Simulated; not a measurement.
The starting structures come from a database of crystals and need not be the phases stable at ambient conditions.

Evanescent states of SrCuTeF (P4/nmm, not sure to be the ambient phase, 8 atoms a cell, 21.1 Å³ an atom) along the normal of (110)

These are r2SCAN (plane waves, PAW) values and carry that method's errors.

No gap correction and no spin-orbit coupling.

Energies count from the valence-band top; κ is the least over a 6×4 mesh across the current.

```csv
E (eV),κ (1/Å),where
0.05,0.069,Γ
0.15,0.111,off Γ
0.25,0.137,off Γ
0.35,0.155,off Γ
0.45,(withheld),off Γ
0.55,(withheld),Γ
0.65,(withheld),Γ
0.75,(withheld),Γ
0.85,(withheld),Γ
0.95,(withheld),Γ
1.05,(withheld),Γ
1.15,(withheld),Γ
1.25,(withheld),Γ
1.35,(withheld),Γ
1.45,0.148,Γ
1.55,0.128,Γ
1.65,0.102,Γ
1.75,0.065,Γ
```

**Question.** What belongs in the gaps?

**Answer.** 
- 0.45, κ (1/Å): 0.169
- 0.55, κ (1/Å): 0.178
- 0.65, κ (1/Å): 0.184
- 0.75, κ (1/Å): 0.188
- 0.85, κ (1/Å): 0.190
- 0.95, κ (1/Å): 0.191
- 1.05, κ (1/Å): 0.189
- 1.15, κ (1/Å): 0.187
- 1.25, κ (1/Å): 0.181
- 1.35, κ (1/Å): 0.166
